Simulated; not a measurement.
# BN under load (space group Fmm2): band-edge transport data

This is layered BN in a hypothetical stacking held by symmetry, not that of ordinary hexagonal BN: flat sheets lie in the xz plane and follow each other along y, each shifted by half an in-plane lattice vector.

Data:

```
BN
1.0
    0.00000     3.09563     2.16291
    1.24869     0.00000     2.16291
    1.24869     3.09563     0.00000
B N
1 1
Direct
  0.00010   0.00010   0.99990
  0.66660   0.66660   0.33340
```

Calculation: PBEsol+D3BJ, rigid bands (plane waves, PAW, scalar-relativistic). Condition of this run: biaxial stress xx = yy = 2 GPa (compression positive) (the target of the relaxation). How the cell was made: cell and atoms relaxed with PBEsol+d3bj, then loaded as said.

The band gap is 2.94 eV and the electron conductivity mass (300 K, dilute) comes out as 2.2 (x), 0.70 (y), 0.21 (z) mₑ. The hole conductivity mass (300 K, dilute) is 0.91 (x), 1.37 (y), 0.67 (z) mₑ and the effective density of states N_c (300 K) is 1.4e19 cm⁻³. The effective density of states N_v (300 K) is 4.6e19 cm⁻³. The density-of-states mass, electrons comes out as 0.67 mₑ and the density-of-states mass, holes comes out as 1.51 mₑ. The Seebeck coefficient, n-type 1e19 cm⁻³, 300 K comes out as -249 μV/K and the best n-type power factor at 300 K for τ = 10 fs (best axis; densities from 1e16 to 1e21 cm⁻³ tried, whether or not they can be reached) is 10.9 μW/(cm·K²) at 3e19 cm⁻³. The Seebeck coefficient, p-type 1e19 cm⁻³, 300 K is 352 μV/K and the best p-type power factor at 300 K for τ = 10 fs (best axis; densities from 1e16 to 1e21 cm⁻³ tried, whether or not they can be reached) comes out as 12.2 μW/(cm·K²) at 3e20 cm⁻³.

Rigid bands; masses and Seebeck coefficients take one relaxation time τ for all states and one kind of carrier; polarons and phonon drag are left out. Spin-orbit coupling is left out. Geometry: cell and atoms relaxed with PBEsol+D3(BJ).

PBEsol with a dispersion correction tends to overbind, so the cell can be several per cent short, in bad cases over ten, which usually narrows a gap: BN under load (space group Fmm2).
